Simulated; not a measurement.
The reference is SiC in the wurtzite structure (space group P6_3mc, No. 186; a = 3.092 Å, c = 5.074 Å). Axes: x lies along a and z along c of the hexagonal cell.

Now apply this change: biaxial strain −3.26 %, plane normal [001], relaxed out of plane (Cartesian); in-plane vectors clamped, the third vector and the atoms free.

Levels (PAW, earlier PAW set): PBE (420 eV, no SOC); r2SCAN (500 eV, no SOC).

The geometry is relaxed with PBE.

| Property | Result |
|---|---|
| PBE pressure | 14.53 GPa |
| PBE electron mass | 0.27, 0.42, 0.42 mₑ (at K) |
| PBE width of the top valence band | 4.28 eV |
| PBE lowest conduction level above the VBM at special points | K 1.85 eV; M 3.04 eV; L 3.07 eV; H 4.84 eV |

Question: What does r2SCAN give at this geometry for the pressure, electron mass, width of the top valence band and lowest conduction level above the VBM at special points?

Answer: The pressure falls by 3.38 GPa, from 14.53 GPa to 11.15 GPa; the electron mass (principal values) becomes 0.26, 0.42, 0.42 mₑ (at K) (PBE: 0.27, 0.42, 0.42 mₑ (at K)); the width of the top valence band goes up by 0.166 eV to 4.44 eV; the lowest conduction level above the VBM at special points goes from K 1.85 eV; M 3.04 eV; L 3.07 eV; H 4.84 eV to K 2.23 eV; M 3.50 eV; L 3.49 eV; H 5.35 eV.

Single points use the geometry relaxed with PBE. Their cutoffs differ, which shifts pressures a little. The levels and masses belong to the bands next to the band gap. Effective masses come from finite differences of ±0.01 Å⁻¹. Whether these cells are dynamically stable was not tested.
